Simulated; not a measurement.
Neutral vacancies and substitutions in the top plane and in the middle of a thin slab of the 1x1 (111) surface of fcc Pt, one in a 3x3 cell. The slab has four planes, the bottom one held fixed; "middle" is the third plane from the top, so it is not a bulk site. Formation energies count from the elements' reference phases (for Mn, an fcc-type layered antiferromagnet instead of the stable α phase). A negative difference means that the defect prefers the surface.

These are PBE (plane waves to 420 eV, PAW) values and carry that method's errors.

| defect | at the surface (eV) | in the middle (eV) | surface − middle (eV) |
|---|---|---|---|
| Ag on Pt | -0.12 | 0.04 | -0.16 |
| Al on Pt | -2.34 | -3.10 | 0.76 |
| Cu on Pt | (withheld) | -0.58 | (withheld) |
| Mn on Pt | -0.95 | -1.72 | 0.78 |
| Mo on Pt | -0.72 | -1.99 | 1.27 |
| Ni on Pt | (withheld) | -0.30 | (withheld) |
| Ru on Pt | (withheld) | 0.02 | (withheld) |
| Sn on Pt | (withheld) | -1.60 | (withheld) |
| Ti on Pt | -3.00 | -4.35 | 1.35 |
| W on Pt | -0.78 | -2.16 | 1.38 |
| Pt vacancy | 1.32 | 0.42 | 0.90 |

Fill in the missing entries.


- Cu on Pt, at the surface (eV): -0.01
- Cu on Pt, surface − middle (eV): 0.57
- Ni on Pt, at the surface (eV): 0.33
- Ni on Pt, surface − middle (eV): 0.63
- Ru on Pt, at the surface (eV): 0.73
- Ru on Pt, surface − middle (eV): 0.71
- Sn on Pt, at the surface (eV): -1.95
- Sn on Pt, surface − middle (eV): -0.35
